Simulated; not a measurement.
Consider AlAs in the zinc blende structure (space group F-43m, No. 216; a = 5.6747 Å). Axes: x, y, z lie along the cube axes.

The values are results of plane-wave PAW DFT at the PBEsol level (unnamed code 420 eV), spin-orbit coupling left out, not measurements.

Strains are applied to the cell and any free atomic positions relax; under biaxial strain the out-of-plane vector relaxes too.

One change was made to it. Results:

```csv
quantity,base,after
band gap,1.34 eV,1.12 eV
"valence-band top at Γ (three highest levels, from the VBM)","0.00, 0.00, 0.00 eV","0.00, -0.35, -0.35 eV"
```

Name the change that was made.
(A) biaxial strain +3.56 %, plane normal [111], relaxed out of plane
(B) biaxial strain +3.74 %, plane normal [001], relaxed out of plane
(C) tensor shear ε_yz = −0.72 %

A, biaxial strain +3.56 %, plane normal [111], relaxed out of plane. For comparison, the band gap in the other runs: biaxial strain +3.74 %, plane normal [001], relaxed out of plane gives 0.97 eV; tensor shear ε_yz = −0.72 % gives 1.27 eV.

No phonon test of stability was made.
